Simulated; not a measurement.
## A computed series for TeO2: pressure series

The parent structure is TeO2 (space group P4_12_12, No. 92; a = 4.837 Å, c = 7.469 Å).

Cell and atoms are relaxed at each pressure within the tetragonal space group P4_12_12.

Calculations: Kohn–Sham DFT with the PBEsol functional, run with PAW and 420 eV plane waves, no spin-orbit coupling.

```tsv
case	volume per atom	band gap	c/a ratio
base	14.56 Å³	2.87 eV	1.544
pressure −1 GPa	14.94 Å³	2.85 eV	1.538
pressure 0.3 GPa	[?]	2.87 eV	1.546
pressure 0.7 GPa	14.34 Å³	2.88 eV	1.548
pressure 1.5 GPa	14.11 Å³	2.89 eV	1.552
```

Task: What belongs in the blanks?

Result: 
- pressure 0.3 GPa, volume per atom: 14.46 Å³

Spin-orbit coupling, missing from the scalar runs, can matter with Te. Load acts through the strain it causes; cell and atoms are relaxed under it. Real TeO2 of this structure shears into an orthorhombic form under modest pressure, which cells held tetragonal can't show; whether these cells are stable was not tested.
